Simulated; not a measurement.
Start of a relaxation of In(As,Sb) alloy cell In2AsSb (zinc blende start), prepared with a machine-learned potential:

```yaml
crystal:
  lattice:
    - [-6.41312, 6.41339, 6.41325]
    - [6.41307, -6.41308, 6.41288]
    - [6.41312, 6.41308, -6.41293]
  atoms:
    - { symbol: In, position: [0.99856, 0.23315, 0.73208] }
    - { symbol: In, position: [0.98434, 0.48442, 0.48475] }
    - { symbol: In, position: [0.98155, 0.73382, 0.25066] }
    - { symbol: In, position: [0.23324, 0.99882, 0.74995] }
    - { symbol: In, position: [0.98279, 0.00095, 0.98476] }
    - { symbol: In, position: [0.24862, 0.26647, 0.51555] }
    - { symbol: In, position: [0.25108, 0.51673, 0.26771] }
    - { symbol: In, position: [0.51565, 0.75060, 0.75003] }
    - { symbol: In, position: [0.24932, 0.74915, 0.99812] }
    - { symbol: In, position: [0.50119, 0.98318, 0.50201] }
    - { symbol: In, position: [0.51705, 0.26908, 0.26787] }
    - { symbol: In, position: [0.73321, 0.49900, 0.73223] }
    - { symbol: In, position: [0.51832, 0.51866, 0.00212] }
    - { symbol: In, position: [0.74921, 0.74907, 0.49841] }
    - { symbol: In, position: [0.76862, 0.99958, 0.25032] }
    - { symbol: In, position: [0.76644, 0.24886, 0.01574] }
    - { symbol: Sb, position: [0.25050, 0.49079, 0.00018] }
    - { symbol: Sb, position: [0.24983, 0.74042, 0.73562] }
    - { symbol: Sb, position: [0.24459, 0.99990, 0.49550] }
    - { symbol: Sb, position: [0.50554, 0.25511, 0.00037] }
    - { symbol: Sb, position: [0.24517, 0.25093, 0.25068] }
    - { symbol: As, position: [0.50042, 0.50525, 0.74992] }
    - { symbol: As, position: [0.50851, 0.74501, 0.50409] }
    - { symbol: As, position: [0.74607, 0.99533, 0.99947] }
    - { symbol: Sb, position: [0.51475, 0.00479, 0.25498] }
    - { symbol: Sb, position: [0.75483, 0.25421, 0.75443] }
    - { symbol: As, position: [0.75912, 0.51269, 0.50437] }
    - { symbol: Sb, position: [0.98959, 0.74963, 0.99927] }
    - { symbol: As, position: [0.75027, 0.75412, 0.25790] }
    - { symbol: As, position: [0.98658, 0.99125, 0.74090] }
    - { symbol: As, position: [0.99569, 0.24964, 0.49546] }
    - { symbol: As, position: [0.99934, 0.49940, 0.25454] }
```

Method: PBE (plane waves to 420 eV, PAW). Scalar-relativistic, without spin–orbit coupling. Its k-point mesh 3×3×3, Fermi–Dirac width 0.01 eV.

Held fixed: nothing of the cell; free forces relaxed under 0.03 eV/Å.

Q: What does it relax into, and how much energy is released?

A: The energy falls by 0.194 eV, and the end has space group P1.

```yaml
crystal:
  lattice:
    - [-6.41142, 6.41243, 6.41029]
    - [6.41220, -6.40415, 6.40279]
    - [6.40855, 6.40128, -6.40201]
  atoms:
    - { symbol: In, position: [0.99852, 0.23859, 0.73604] }
    - { symbol: In, position: [0.98775, 0.48765, 0.49105] }
    - { symbol: In, position: [0.98631, 0.73649, 0.24996] }
    - { symbol: In, position: [0.23710, 0.99960, 0.75188] }
    - { symbol: In, position: [0.99037, 0.00207, 0.98877] }
    - { symbol: In, position: [0.25055, 0.26325, 0.51246] }
    - { symbol: In, position: [0.25035, 0.51294, 0.26372] }
    - { symbol: In, position: [0.51214, 0.75337, 0.75135] }
    - { symbol: In, position: [0.24863, 0.74978, 0.99869] }
    - { symbol: In, position: [0.50026, 0.98704, 0.50312] }
    - { symbol: In, position: [0.51080, 0.26376, 0.26291] }
    - { symbol: In, position: [0.73748, 0.49766, 0.73568] }
    - { symbol: In, position: [0.51449, 0.51497, 0.00142] }
    - { symbol: In, position: [0.74775, 0.74795, 0.49584] }
    - { symbol: In, position: [0.76499, 0.99825, 0.24904] }
    - { symbol: In, position: [0.76177, 0.24797, 0.01046] }
    - { symbol: Sb, position: [0.25135, 0.49648, 0.00011] }
    - { symbol: Sb, position: [0.24868, 0.74528, 0.74277] }
    - { symbol: Sb, position: [0.24542, 0.99868, 0.49926] }
    - { symbol: Sb, position: [0.50444, 0.25459, 0.00196] }
    - { symbol: Sb, position: [0.24793, 0.25373, 0.25247] }
    - { symbol: As, position: [0.50212, 0.50608, 0.74999] }
    - { symbol: As, position: [0.50495, 0.74717, 0.50326] }
    - { symbol: As, position: [0.75221, 0.99824, 0.99999] }
    - { symbol: Sb, position: [0.50942, 0.00235, 0.25411] }
    - { symbol: Sb, position: [0.75205, 0.24988, 0.75093] }
    - { symbol: As, position: [0.75257, 0.50584, 0.50043] }
    - { symbol: Sb, position: [0.99185, 0.74847, 0.99741] }
    - { symbol: As, position: [0.75166, 0.75172, 0.25297] }
    - { symbol: As, position: [0.99001, 0.99463, 0.74205] }
    - { symbol: As, position: [0.99819, 0.24792, 0.49592] }
    - { symbol: As, position: [0.99788, 0.49762, 0.25397] }
```
